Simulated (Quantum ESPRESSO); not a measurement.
## Equation of state of AlB2-type MgB2 (space group 191): energy against volume (Quantum ESPRESSO, PBE)

```xyz
3
Lattice="3.0351 0.0000 0.0000 -1.5175 2.6284 0.0000 0.0000 0.0000 3.4574" Properties=species:S:1:pos:R:3 pbc="T T T"
Mg     0.0000     0.0000     0.0000
B      1.5175     0.8761     1.7287
B      0.0000     1.7523     1.7287
```

Method: PBE, GBRV 1.5 ultrasoft (PBE) pseudopotentials (plane waves; Quantum ESPRESSO 7.5). Settings: ecutwfc = 52 Ry; ecutrho = 260 Ry; occupations = smearing; smearing = fd; degauss = 0.0036749 Ry; potentials = {Mg: mg_pbe_v1.4.uspp.F.UPF, B: b_pbe_v1.4.uspp.F.UPF}; K_POINTS = automatic 22 22 17 0 0 0; conv_thr = 1e-10 Ry. The cell above is the first row's. The rows scale it uniformly. In all rows fractional positions and the k mesh are held. E is the free energy at the stated smearing, counted from the lowest row.

```
V (Å^3/atom)  E (meV/atom)
------------  ------------
9.1938                   ?
9.3936                2.09
9.5935                0.00
9.7934                1.90
9.9932                7.38
10.1931              16.12
10.3930              27.84
10.5928              42.27
10.7927              59.15
```

### Question
Fit E against V with the third-order Birch-Murnaghan form, a cubic in V^(-2/3), and predict the withheld value at V = 9.1938.

### Answer
With u = V^(-2/3) - 0.214, the rows have u = 0.010618, 0.007487, 0.004463, 0.001541, -0.001286, -0.004023, -0.006671, -0.009239. Least squares gives E = 11.720 - 3148.77·u + 213106·u² - 188719·u³. Residuals (row less fit): 0.004, -0.012, 0.005, 0.007, -0.002, -0.009, 0.005, -0.001; standard error 0.009 (degrees of freedom: 4). Its minimum lies at u = 0.007462, so V0 = (0.221462)^(-3/2) = 9.595. There d²E/du² = 417800 and d³E/du³ = -1132000, so B0 = (4/9) × 9.595^(-7/3) × 417800 × 0.160218 = 152 GPa (the last factor turns the table's units into GPa), and B0' = 4 + (2/3) × 0.221462 × (-1132000)/417800 = 3.6. The program's pressures in the fitted runs (not shown) pass through zero at V = 9.59, 0.07 % from this V0. At the withheld row, u = 0.013861, so E = 11.720 - 3148.77 × 0.013861 + 213106 × 0.013861² - 188719 × 0.013861³ = 8.516 meV/atom. The calculation gives 8.56 meV/atom, 0.044 meV/atom above the prediction (0.1 % of the range of E in the table). The row lies outside the fitted rows, so this is an extrapolation. From the scatter of the fitted rows alone, a prediction at this place has a standard error of 0.027 meV/atom, so the miss is 1.6 times that.

Carrying the step between the two nearest rows on in a straight line would have given 4.18, off by 4.38; series whose last step already gives the withheld value aren't shown. The scan was laid around a cell of about the measured size, scaled by a guess for this functional; axis ratios and inner coordinates come from that cell. The runs keep the symmetry of the cell, so they don't test it for distortions. The shape of the cell and the inner coordinates aren't relaxed, so V0 and B0 belong to this uniform scaling; a relaxed crystal lies no higher in energy and is usually softer. Cutoffs and mesh are single choices, not tested for convergence of this quantity. Series with a scatter that would blur these digits, or in which a gap closes, are not shown. Nor are scans whose minimum lies at an end fitted in this form.
